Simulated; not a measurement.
System: antifluorite Rb2S. Method: r²SCAN+rVV10 (plane waves, PAW).

Settings: plane-wave cutoff 560 eV, 8×8×8 k mesh, Fermi–Dirac smearing 0.01 eV, scalar-relativistic PAW data made under PBE.

Pressure at four volumes; x = ln(V/38.145 Å³). One pressure is withheld.

```csv
V (Å³/atom),x,P (GPa)
35.856,-0.0619,?
36.619,-0.0408,0.837
38.145,0.0000,0.000
40.433,0.0583,-0.957
```

Problem. Pass a parabola P(x) through the three rows shown, estimate the bulk modulus and its pressure derivative near zero pressure, and predict the withheld pressure.

Solution. Slopes between the rows: (0.000 − (0.837))/(0.0000 − (-0.0408)) = -20.51 and (-0.957 − (0.000))/(0.0583 − (0.0000)) = -16.42 GPa. Their difference over the span 0.0991 is c = 4.09/0.0991 = 41.3 GPa, so P(x) = 0.837 + (-20.51)(x − (-0.0408)) + 41.3 (x − (-0.0408))(x − (0.0000)). At the middle row B = −dP/dx = −[-20.51 + 41.3 × 0.0408] = 18.8 GPa, and B′ = dB/dP = 2c/B = 4.4. At x = -0.0619 the parabola gives 1.324 GPa; the run gives 1.330 GPa. The Birch–Murnaghan fit to the energies at all volumes has B0 = 18.7 GPa and B′ = 4.5.
